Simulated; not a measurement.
A periodic model of amorphous B43N43 on fcc Cu (111): Atoms 1 to 48 are the crystal's; the lateral cell is the crystal's, and c was relaxed. No test for moments was run.

```
Cu48B43N43
1.0
    7.70039     0.00000     0.00000
    0.00000     8.89165     0.00000
    0.00000     0.00000    22.61346
Cu B N
48 43 43
Direct
  0.01295   0.19789   0.02443
  0.17896   0.44174   0.02327
  0.01454   0.69309   0.02317
  0.17474   0.95327   0.01789
  0.34741   0.19661   0.02300
  0.51026   0.44168   0.02113
  0.33625   0.68823   0.01936
  0.51150   0.94050   0.02395
  0.68379   0.18960   0.00898
  0.84595   0.44328   0.02206
  0.67293   0.68906   0.02263
  0.84157   0.93776   0.02411
  0.17868   0.10590   0.11310
  0.01054   0.35970   0.11463
  0.17745   0.60775   0.11564
  0.01274   0.85978   0.11377
  0.51427   0.10821   0.11152
  0.34481   0.35784   0.11439
  0.50751   0.60751   0.11274
  0.34231   0.85682   0.11309
  0.84192   0.10835   0.11202
  0.67767   0.35472   0.11028
  0.84451   0.60809   0.11332
  0.67670   0.85532   0.11392
  0.00997   0.02183   0.20533
  0.17748   0.27022   0.20525
  0.00968   0.52082   0.20613
  0.17740   0.77151   0.20599
  0.34550   0.02124   0.20475
  0.51194   0.26978   0.20427
  0.34437   0.52010   0.20578
  0.50990   0.77005   0.20509
  0.67787   0.02009   0.20466
  0.84360   0.27039   0.20444
  0.67690   0.51910   0.20362
  0.84458   0.77060   0.20511
  0.01075   0.18712   0.29716
  0.17736   0.43647   0.29755
  0.01100   0.68653   0.29746
  0.17749   0.93722   0.29712
  0.34443   0.18684   0.29699
  0.51141   0.43586   0.29655
  0.34351   0.68598   0.29724
  0.51106   0.93641   0.29667
  0.67732   0.18579   0.29638
  0.84309   0.43621   0.29654
  0.67728   0.68537   0.29606
  0.84388   0.93627   0.29694
  0.87574   0.24768   0.87969
  0.33079   0.85603   0.46278
  0.56066   0.21046   0.88805
  0.79417   0.02954   0.88392
  0.64143   0.59836   0.74831
  0.06063   0.51741   0.88442
  0.13581   0.76919   0.94487
  0.16405   0.10615   0.46303
  0.83075   0.10609   0.46284
  0.16409   0.60615   0.46269
  0.66408   0.35607   0.46293
  0.76774   0.84372   0.75279
  0.10001   0.78684   0.74874
  0.25810   0.00046   0.71442
  0.45108   0.12928   0.65150
  0.29373   0.67268   0.84862
  0.22365   0.57518   0.74872
  0.94431   0.28590   0.69251
  0.36406   0.39068   0.85037
  0.60836   0.76677   0.88085
  0.13191   0.51792   0.65186
  0.99730   0.85617   0.46250
  0.11882   0.32640   0.77944
  0.84580   0.72727   0.89534
  0.60811   0.36618   0.67266
  0.22681   0.76664   0.65161
  0.33083   0.35615   0.46305
  0.25817   0.27139   0.65987
  0.91101   0.10545   0.77866
  0.83061   0.60611   0.46244
  0.36333   0.94249   0.89350
  0.58854   0.85642   0.63701
  0.71223   0.47719   0.85821
  0.45144   0.61894   0.66722
  0.99741   0.35609   0.46301
  0.49754   0.10613   0.46300
  0.66422   0.85603   0.46255
  0.49745   0.60614   0.46257
  0.34846   0.12138   0.81542
  0.72237   0.09262   0.69092
  0.90530   0.72515   0.62245
  0.91540   0.57544   0.77681
  0.42636   0.83449   0.78578
  0.34730   0.99819   0.77260
  0.16410   0.93940   0.46308
  0.07562   0.66167   0.62626
  0.58983   0.02022   0.65300
  0.59884   0.76930   0.75841
  0.59954   0.53079   0.69161
  0.23169   0.90121   0.93315
  0.91395   0.40604   0.88065
  0.74802   0.51394   0.79088
  0.99745   0.18942   0.46311
  0.43121   0.09096   0.87357
  0.66411   0.18941   0.46309
  0.75408   0.78715   0.62469
  0.69587   0.62701   0.89052
  0.26965   0.10881   0.66715
  0.75947   0.26098   0.68042
  0.75364   0.87382   0.89138
  0.33071   0.68941   0.46275
  0.42475   0.75786   0.63617
  0.16411   0.43944   0.46321
  0.79937   0.00881   0.74091
  0.27430   0.27864   0.81152
  0.54771   0.36364   0.86549
  0.83075   0.43942   0.46302
  0.28454   0.55947   0.69009
  0.16632   0.86565   0.69792
  0.00659   0.22146   0.74831
  0.83078   0.93944   0.46256
  0.49746   0.93939   0.46306
  0.33080   0.18941   0.46337
  0.43031   0.80016   0.85874
  0.09262   0.35765   0.65663
  0.72993   0.16804   0.91562
  0.26066   0.71584   0.78428
  0.49744   0.43943   0.46301
  0.92649   0.74209   0.76077
  0.91147   0.10816   0.84326
  0.07706   0.48969   0.77022
  0.99733   0.68945   0.46265
  0.02473   0.68007   0.90038
  0.25609   0.51990   0.87146
  0.66406   0.68938   0.46225
  0.45213   0.29596   0.64931
```

All values below come from PBE, scalar-relativistic without spin-orbit coupling (plane waves to 420 eV, PAW).

The film was packed at random, melted and quenched on the CHGNet potential while the crystal's atoms were held, annealed with the faces free, and all was then relaxed with DFT. N atoms were pushed apart under 1.9 Å during the dynamics, to hinder bonds among them. The hot cell started wider than the set density and was brought back towards it in steps. It is the lowest in DFT energy of 8 quenches. It is a model cell: composition and starting density were chosen by hand. No dispersion term was used.

Neighbours within Cu-Cu 2.90 Å, Cu-B 2.38 Å, Cu-N 2.44 Å, B-B 1.97 Å, B-N 1.86 Å, N-N 1.70 Å count as bonded. Two cations that share two anions don't count as bonded, nor two that share one unless they lie closer than Cu-Cu 2.82 Å, Cu-B 2.31 Å, B-B 1.80 Å.

Task: Which bonds join crystal and film, and how many per nm² of interface (two interfaces a cell)?

Result: Cu-N: 2 (1.5 per nm²), Cu-B: 1 (0.7 per nm²).

Task: Give the coordination and bond lengths of the film's atoms.

Result: 
```
Property                                                                                                       Value
--------------------------------  ----------------------------------------------------------------------------------
Mean coordination of B by anions  3.00 (2 with 2, 39 with 3, 2 with 4); 1 close contacts or bonds to cations besides
Mean coordination of N                                                          3.05 (1 with 2, 39 with 3, 3 with 4)
Mean B-N bond                                                                  1.491 Å (spread 0.054 Å, 129 counted)
Bond angle at B                                                                            mean 119.2°, spread 10.9°
Bond angle at N                                                                            mean 117.5°, spread 13.8°
```
